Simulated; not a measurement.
Calculation: PBE (plane waves to 420 eV, PAW).

Host crystal: rock-salt TiN, a metal or without a clear band gap (PBE).

Planar average of the electrostatic potential across the slab, in eV from the Fermi level, for H on the 1x1 (111) surface of rock-salt TiN (cut with top plane N), one in a 2x2 cell, started at the site 'bridge N (span 1.7 Å)':

```
z (Å)  V (eV)
-----  ------
5.59     6.65
5.89     6.65
6.18     6.65
6.48     6.65
6.77     6.65
7.07     6.65
7.36     6.64
7.66     6.63
7.95     6.59
8.24     6.50
8.54     6.24
8.83     5.51
9.13     3.43
9.42    -2.47
9.72    -9.47
10.01  -13.92
10.31  -13.77
10.60  -12.44
10.89  -10.64
11.19   -6.75
11.48   -3.45
11.78   -5.80
12.07   -8.99
12.37   -9.60
12.66  -10.01
12.96  -11.98
13.25  -13.19
13.54  -11.75
13.84   -9.07
14.13   -8.69
14.43   -9.20
14.72   -7.04
15.02   -4.92
15.31   -7.85
15.61  -11.47
15.90  -12.85
16.19  -13.29
16.49  -13.16
16.78   -9.53
17.08   -3.51
17.37    2.17
17.67    3.77
17.96    4.27
18.26    4.86
18.55    5.03
18.84    5.09
19.14    5.12
19.43    5.13
19.73    5.13
20.02    5.13
20.32    5.13
20.61    5.13
20.91    5.13
21.20    5.13
21.49    5.13
21.79    5.13
22.08    5.13
```

Model: 29-atom slab, 6.9 Å thick at the start under the adsorbate (thin: gaps and levels are the slab's own), 5x5x1 mesh, Fermi-Dirac 0.1 eV, dipole correction, 12 atoms held, the rest relaxed; symmetry of the start imposed; no spin, no spin-orbit, no U, no dispersion correction. At the end it is bonded to N. In PBE it is, or lies within 0.03 eV of, the lowest of the starts that converged.

The surface cell has an area of 31.24 Å². What dipole along the normal does the step between the two vacuum levels imply?

the top vacuum level lies 1.52 eV below the bottom one; p = −ε₀ A ΔV (ε₀ = 0.005526 e/(V·Å)) gives 0.26 e·Å a cell.
